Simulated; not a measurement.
Cubic perovskite RbZnF₃ was calculated with PBE-D3(BJ) (plane waves, PAW).

Input:

Input:
```yaml
crystal:
  lattice:
    - [4.1828901824, 0.0, 0.0]
    - [0.0, 4.1828901824, 0.0]
    - [0.0, 0.0, 4.1828901824]
  atoms:
    - { symbol: Rb, position: [0.0, 0.0, 0.0] }
    - { symbol: Zn, position: [0.5, 0.5, 0.5] }
    - { symbol: F, position: [0.5, 0.0, 0.5] }
    - { symbol: F, position: [0.0, 0.5, 0.5] }
    - { symbol: F, position: [0.5, 0.5, 0.0] }
basis:
  ecutwfc: 520
  ecutrho_ratio: 4
  xc_grid: 2
kpoints:
  mp_grid: { grid: [8, 8, 8] }
hamiltonian:
  xc: pbe
  dispersion: d3bj
  pseudopotentials: { kind: paw }
scf:
  occupations: { method: fermi_dirac, width: 0.01 }
  convergence: { dr2_threshold: 0.0000000005 }
output:
  forces: true
  stress: true
  eigenvalues: true
```

Excerpt of the program's output:

```
Crystal: 5 atoms, lattice volume = 73.186 Å³
Basis set: ecut = 520 eV, 1935 PW (Γ), exchange–correlation on 64×64×64 points (8 copies of the dense FFT grid, shifted against one another)
Bands: 26, of which v1, the nominal top of the filled ones, is band 21 counted from 1 (20 counted from 0)
Symmetry: 48 space group operations
Space group: Pm-3m (ITA 221), of the structure as read, at distance tolerance 4.2e-5 Å
k-points: 35 of 512
Functional: x = pbe(κ = 0.804, μ = 0.2195149727645171), c = pbe(β = 0.06672455060314922)
SCF iter   1: F=—  HF=-9016.520324 eV  |F-HF|=—  |Δ(HF+E_count)|=         —  Δρ=9.71e-4  dr2=1.67e-4
SCF iter   2: F=—  HF=-9016.521090 eV  |F-HF|=—  |Δ(HF+E_count)|=   7.65e-4  Δρ=6.78e-4  dr2=1.73e-4
  ...
SCF iter   8: F=—  HF=-9016.520645 eV  |F-HF|=—  |Δ(HF+E_count)|=   3.53e-9  Δρ=1.02e-6  dr2=6.40e-10
SCF iter   9: F=-9016.520645 eV  HF=-9016.520645 eV  |F-HF|=4.00e-11  |Δ(HF+E_count)|=  2.04e-10  Δρ=2.83e-7  dr2=5.76e-11
SCF 1 converged in 9 iterations: F = -9016.520645 eV  dr2 = 5.76e-11
SCF converged after 9 iterations
Free energy (F): -9016.520645 eV
Internal energy: -9016.520645 eV  (E = F + TS)
E sigma→0 (E₀):  -9016.520645 eV
Fermi energy:    5.537444 eV
--- Forces (eV/Å), atoms counted from 1 ---
  atom   1  Rb    -0.00000000    -0.00000000    -0.00000000
  atom   2  Zn     0.00000000     0.00000000     0.00000000
  atom   3  F      0.00000000    -0.00000000    -0.00000000
  atom   4  F      0.00000000    -0.00000000    -0.00000000
  atom   5  F      0.00000000    -0.00000000    -0.00000000
--- Stress (GPa, compression-positive) ---
       -1.364970       0.000000       0.000000
       -0.000000      -1.364970       0.000000
        0.000000       0.000000      -1.364970
  P = ⅓ Tr σ = -1.3650 GPa (-13.650 kbar)
```

The cell is one volume of an energy–volume scan, off the minimum.

The program is a code for electronic structure.
